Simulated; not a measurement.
Strongest site found for H on several surfaces, against ½ H2(g).

Calculation: PBE (plane waves to 420 eV, PAW).

Counted are starts at which the adsorbate stayed whole and on top. Thin slabs; no dispersion, zero-point or thermal terms; negative values mean binding.

| surface, area an adsorbate | bonded to | E_ads (eV) | shortest bond to the host (Å) |
|---|---|---|---|
| fcc Al (111), 14 Å² | 3 Al | 0.27 | 1.92 |
| hcp Co, ferromagnetic (0001), 5 Å² | 3 Co | -0.47 | 1.70 |
| hcp Ru (0001), 6 Å² | 3 Ru | [?] | 1.88 |
| wurtzite ZnO (10-10) (O + Zn on top), 35 Å² | O | -0.01 | 0.98 |
| fcc Cu (100), 26 Å² | 4 Cu | [?] | 1.88 |
| fcc Al (111), 28 Å² | Al | [?] | 1.62 |
| wurtzite GaN (10-10) (Ga + N on top), 34 Å² | N | [?] | 1.03 |
| hexagonal WC (0001) (W on top), 15 Å² | 3 W | -0.77 | 1.97 |
| hexagonal WC (0001) (W on top), 7 Å² | 3 W | -0.67 | 2.00 |

Complete the blanks.


- hcp Ru (0001), 6 Å², E_ads (eV): -0.57
- fcc Cu (100), 26 Å², E_ads (eV): -0.15
- fcc Al (111), 28 Å², E_ads (eV): 0.21
- wurtzite GaN (10-10) (Ga + N on top), 34 Å², E_ads (eV): -0.61
